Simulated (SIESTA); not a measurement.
## SIESTA run on CrPd3 (Pm-3m, 4 atoms in the cell): self-consistent single point

Method of the run: SIESTA with GGA PBEsol, numerical atomic orbitals DZP, PseudoDojo PBEsol standard norm-conserving potentials (rewritten from UPF to PSML).

This input was run:

```
# files in the folder: Cr.psml Pd.psml (PseudoDojo PBEsol standard)
SystemName  CrPd3
SystemLabel crpd3

NumberOfAtoms                4
NumberOfSpecies              2
%block ChemicalSpeciesLabel
  1 24 Cr
  2 46 Pd
%endblock ChemicalSpeciesLabel
LatticeConstant              3.890880 Ang
%block LatticeVectors
     1.000000000    0.000000000    0.000000000
     0.000000000    1.000000000    0.000000000
     0.000000000    0.000000000    1.000000000
%endblock LatticeVectors
AtomicCoordinatesFormat      Ang
%block AtomicCoordinatesAndAtomicSpecies
     0.000000000    0.000000000    0.000000000  1
     0.000000000    1.945440000    1.945440000  2
     1.945440000    0.000000000    1.945440000  2
     1.945440000    1.945440000    0.000000000  2
%endblock AtomicCoordinatesAndAtomicSpecies

XC.functional                GGA
XC.authors                   PBEsol
PAO.BasisSize                DZP
PAO.EnergyShift              0.01 Ry
MeshCutoff                   350 Ry
%block kgrid.MonkhorstPack
    9   0   0  0.0
    0   9   0  0.0
    0   0   9  0.0
%endblock kgrid.MonkhorstPack
OccupationFunction           MP
OccupationMPOrder            0
ElectronicTemperature        272.0 meV
Spin                         polarized
%block DM.InitSpin
  1 +3.00
  2 +0.00
  3 +0.00
  4 +0.00
%endblock DM.InitSpin

MaxSCFIterations             150
SCF.Mixer.Method             Pulay
SCF.Mixer.Weight             0.1
SCF.Mixer.History            6
SCF.DM.Tolerance             1.0E-05
Diag.ParallelOverK           true
WriteForces                  true
Charge.Mulliken              end
```

Log, with long lists cut:

```
reinit: Reading from file input.fdf

reinit: System Name: CrPd3
reinit: System Label: crpd3

NOTE on units for spin output:
{S} is the spin magnetic moment, in units of the Bohr magneton,
assuming a g-factor for the electron spin of exactly 2.
The spin magnetic moment is then numerically equal to the charge inbalance,
in units of electrons, between the spin-up and -down channels.

coor:   Atomic-coordinates input format  =     Cartesian coordinates
coor:                                          (in Angstroms)

siesta: Atomic coordinates (Bohr) and species
siesta:      0.00000   0.00000   0.00000  1        1
siesta:      0.00000   3.67635   3.67635  2        2
siesta:      3.67635   0.00000   3.67635  2        3
siesta:      3.67635   3.67635   0.00000  2        4

siesta: System type = bulk

initatomlists: Number of atoms, orbitals, and projectors:      4    76    72

siesta: ******************** Simulation parameters ****************************
redata: Spin configuration                          = collinear
redata: Time-Reversal Symmetry                      = T
redata: Number of Atomic Species                    =        2
redata: Mesh Cutoff                                 =   350.0000 Ry
redata: Net charge of the system                    =     0.0000 |e|
redata: Min. number of SCF Iter                     =        0
redata: Max. number of SCF Iter                     =      150
redata: SCF convergence failure will abort job
redata: SCF mix quantity                            = Hamiltonian
redata: Mix DM or H after convergence               =   F
redata: Recompute H after scf cycle                 =   F
redata: Mix DM in first SCF step                    =   T
redata: No kicks to SCF
redata: DM Mixing Weight for Kicks                  =     0.5000
redata: Require Harris convergence for SCF          =   F
redata: Harris energy tolerance for SCF             =     0.000100 eV
   [... lines left out ...]
diag: Used triangular part                          = Lower
diag: Absolute tolerance                            =  0.100E-15
diag: Orthogonalization factor                      =  0.100E-05
diag: Memory factor                                 =  1.0000

superc: Internal auxiliary supercell:     5 x     5 x     5  =     125
superc: Number of atoms, orbitals, and projectors:    500   9500   9000

                        Single-point calculation

superc: Internal auxiliary supercell:     5 x     5 x     5  =     125
superc: Number of atoms, orbitals, and projectors:    500   9500   9000

outcell: Unit cell vectors (Ang):
        3.890880    0.000000    0.000000
        0.000000    3.890880    0.000000
        0.000000    0.000000    3.890880

outcell: Cell vector modules (Ang)   :    3.890880    3.890880    3.890880
outcell: Cell angles (23,13,12) (deg):     90.0000     90.0000     90.0000
outcell: Cell volume (Ang**3)        :     58.9038
new_DM -- step:     1
Initializing Density Matrix...

Attempting to read DM from file... Failed...
DM filled with atomic data (user-defined):

InitMesh: MESH = 48 x 48 x 48 = 110592
InitMesh: Mesh cutoff (required, used) =   350.000   420.619 Ry

stepf: Methfessel-Paxton step function
       Using Hermite-Gauss polynomials of order  0
        iscf     Eharris(eV)        E_KS(eV)     FreeEng(eV)     dDmax    Ef(eV) dHmax(eV)
   scf:    1   -13160.373944   -13344.919886   -13344.989160  0.544883 -1.626427 55.819655
     spin moment: {S} , |S| = {        0.0        0.0    0.62503 }     0.62503
   scf:    2   -13449.277120   -13419.258147   -13419.410578  0.493265 -3.354450 14.123969
     spin moment: {S} , |S| = {        0.0        0.0    2.17337 }     2.17337
   scf:    3   -13415.772460   -13421.764145   -13421.969726  0.083964 -3.988297  5.443042
     spin moment: {S} , |S| = {        0.0        0.0    2.75326 }     2.75326
   scf:    4   -13309.409910   -13389.577935   -13389.786800  0.357349 -3.271252 33.709875
     spin moment: {S} , |S| = {        0.0        0.0    1.96548 }     1.96548
   scf:    5   -13438.188878   -13420.548160   -13420.713974  0.171588 -4.500341 11.128481
     spin moment: {S} , |S| = {        0.0        0.0    2.46020 }     2.46020
   scf:    6   -13421.805034   -13421.189230   -13421.352811  0.008812 -4.498742 10.433454
   [... lines left out ...]
   scf:   16   -13424.857740   -13424.857665   -13425.066011  0.000281 -4.804028  0.003611
     spin moment: {S} , |S| = {        0.0        0.0    2.99955 }     2.99955
   scf:   17   -13424.857563   -13424.857614   -13425.066013  0.000097 -4.804243  0.003178
     spin moment: {S} , |S| = {        0.0        0.0    3.00066 }     3.00066
   scf:   18   -13424.857514   -13424.857564   -13425.066015  0.000123 -4.804516  0.001324
     spin moment: {S} , |S| = {        0.0        0.0    3.00288 }     3.00288
   scf:   19   -13424.857550   -13424.857557   -13425.066015  0.000026 -4.804551  0.001293
     spin moment: {S} , |S| = {        0.0        0.0    3.00334 }     3.00334
   scf:   20   -13424.857541   -13424.857549   -13425.066017  0.000079 -4.804532  0.000402
     spin moment: {S} , |S| = {        0.0        0.0    3.00406 }     3.00406
   scf:   21   -13424.857547   -13424.857548   -13425.066017  0.000003 -4.804531  0.000428
     spin moment: {S} , |S| = {        0.0        0.0    3.00412 }     3.00412
SCF Convergence by DM+H criterion
max |DM_out - DM_in|         :     0.0000032692
max |H_out - H_in|      (eV) :     0.0004284748
SCF cycle converged after 21 iterations

Using DM_out to compute the final energy and forces

siesta: E_KS(eV) =           -13424.8575

siesta: E_KS - E_eggbox =    -13424.8575

siesta: Atomic forces (eV/Ang):
     1   -0.000000    0.000000    0.000000
     2    0.000000   -0.000000   -0.000000
     3   -0.000000   -0.000000   -0.000000
     4   -0.000000    0.000000    0.000000
   Tot    0.000000    0.000000   -0.000000
   Max    0.000000
   Res    0.000000    sqrt( Sum f_i^2 / 3N )
   Max    0.000000    constrained

Stress tensor Voigt[x,y,z,yz,xz,xy] (kbar):       70.69       70.69       70.69       -0.00        0.00        0.00
(Free)E + p*V (eV/cell)   -13427.6649
Target enthalpy (eV/cell)   -13425.0660

siesta: Program's energy decomposition (eV):
siesta: Ebs     =     -2228.598692
siesta: Eions   =     18124.567196
siesta: Ena     =      2004.397978
siesta: Ekin    =      4742.678441
siesta: Enl     =       -90.930208
siesta: Eso     =         0.000000
siesta: Edftu   =         0.000000
siesta: DEna    =        66.778088
siesta: DUscf   =         2.506485
siesta: DUext   =         0.000000
siesta: Ex      =     -1897.563882
siesta: Ec      =      -128.157255
siesta: Exc     =     -2025.721137
siesta: Eharris =    -13424.857547
siesta: Etot    =    -13424.857548
siesta: FreeEng =    -13425.066017

siesta: Stress tensor (static) (eV/Ang**3):
siesta:     0.044121    0.000000    0.000000
siesta:     0.000000    0.044121    0.000000
siesta:     0.000000   -0.000000    0.044121

siesta: Cell volume =         58.903827 Ang**3

siesta: Pressure (static):
siesta:                Solid            Molecule  Units
siesta:          -0.00048054         -0.00048054  Ry/Bohr**3
siesta:          -0.04412079         -0.04412079  eV/Ang**3
siesta:         -70.68929299        -70.68929299  kBar

mulliken: Atomic and Orbital Populations:

   [... lines left out ...]

mulliken: Spin DOWN

Species: Cr
Atom  Qatom  Qorb
               3s      4s      4s      3py     3pz     3px     4py     4pz
   [... lines left out ...]
               3dz2    3dxz    3dx2-y2
   1  5.202   0.937   0.199   0.006   0.987   0.987   0.987   0.136   0.136
              0.136   0.172   0.172   0.137   0.172   0.137  -0.021  -0.021

             -0.018  -0.021  -0.018

Species: Pd
Atom  Qatom  Qorb
               4s      5s      5s      4py     4pz     4px     5py     5pz
               5px     4dxy    4dyz    4dz2    4dxz    4dx2-y2 4dxy    4dyz
               4dz2    4dxz    4dx2-y2
   2  9.099   0.938   0.199   0.071   0.985   0.985   0.986   0.147   0.147
              0.166   0.802   0.810   0.808   0.802   0.812   0.075   0.093

              0.094   0.075   0.104
   3  9.099   0.938   0.199   0.071   0.986   0.985   0.985   0.166   0.147
              0.147   0.802   0.802   0.808   0.810   0.812   0.075   0.075

              0.094   0.093   0.104
   4  9.099   0.938   0.199   0.071   0.985   0.986   0.985   0.147   0.166
              0.147   0.810   0.802   0.814   0.802   0.806   0.093   0.075

              0.109   0.075   0.089

mulliken: Qtot =       32.498

Mulliken Atomic Populations:
Atom #   charge [q] valence [e]      Sz [e]  Species
     1     0.194547   13.805453    3.400657  Cr
     2    -0.064849   18.064849   -0.132178  Pd
     3    -0.064849   18.064849   -0.132178  Pd
     4    -0.064849   18.064849   -0.132178  Pd
 Total     0.000000                3.004123
```

The run converged in 21 iterations.

The starting cell comes from a database of computed structures (which also holds hypothetical and non-ambient phases and stackings), without a prior relaxation at this level. With one magnetic atom in the cell only a parallel order of the Cr moments is possible; the small Pd moments point against them. Values carry the incompleteness of an atom-centred basis. With a pressure of about -7 GPa the cell is away from its equilibrium volume at this level.

Cost on one core of a shared machine: roughly 2 min.
